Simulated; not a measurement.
Functionals compared on the (111) surface of RuAl in its 1x1 cell (cut with top plane Al, bottom plane Ru), outermost plane spacing 0.87 Å in the ideal cut, in the program (plane waves, PAW). The structure was relaxed with PBE; the other rows are single points on it, each with its references at the same level. Cutoff 420 eV (500 eV for r2SCAN). The surface energy is the mean of two unlike faces.

Set-up: 14 atoms, Al7Ru7, 11.3 Å thick at the start; mesh 10x10x1; 0.1 eV smearing; dipole correction on; all atoms relaxed; symmetry of the start imposed; no spin, no spin-orbit, no U. These notes are the PBE run's.

| functional | surface energy (J/m²) | work function of the top face (eV) | rough cost of the single point |
|---|---|---|---|
| PBE | 2.82 | 4.53 | – |
| LDA | 3.25 | 4.73 | about 60 core-seconds (a rough figure) |
| PBEsol | 3.15 | 4.60 | around 50 core-seconds (rough) |
| RPBE | 2.64 | 4.43 | around 50 core-seconds (rough) |
| r2SCAN | ? | ? | very roughly 100 core-seconds |

Task: Some entries are withheld; supply them.

Result: 
- r2SCAN, surface energy (J/m²): 3.08
- r2SCAN, work function of the top face (eV): 4.60

The program is a first-principles code.
